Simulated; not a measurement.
# Ge: 1 layer

Start from Ge in the diamond structure (space group Fd-3m, No. 227; a = 5.6762 Å). Axes: x, y, z lie along the cube axes.

It is then changed as follows: a free-standing slab of 1 layer (2 atoms, 2 a layer) is cut normal to [110], with 15 Å of vacuum and the in-plane cell held at bulk.

Calculations: PBEsol (plane waves to 420 eV, PAW, without spin-orbit coupling). Settings: 12×8×1 k-points, 0.05 eV Fermi–Dirac smearing, for the changed cell.

```json
[
 {"quantity": "layer's space group (with vacuum)", "base": "–", "changed": "Pmma (No. 51)", "shift": "–"},
 {"quantity": "shortest interatomic distance", "base": "4.645 bohr", "changed": "4.458 bohr", "shift": "-0.187 bohr"},
 {"quantity": "band gap", "base": "zero", "changed": "zero", "shift": "–"}
]
```

Whether these cells are dynamically stable was not tested. Gaps under 0.05 eV, about the width of the smearing, are given as zero. The zero or small gap of Ge can change with the level of theory.

The program is an electronic-structure code.
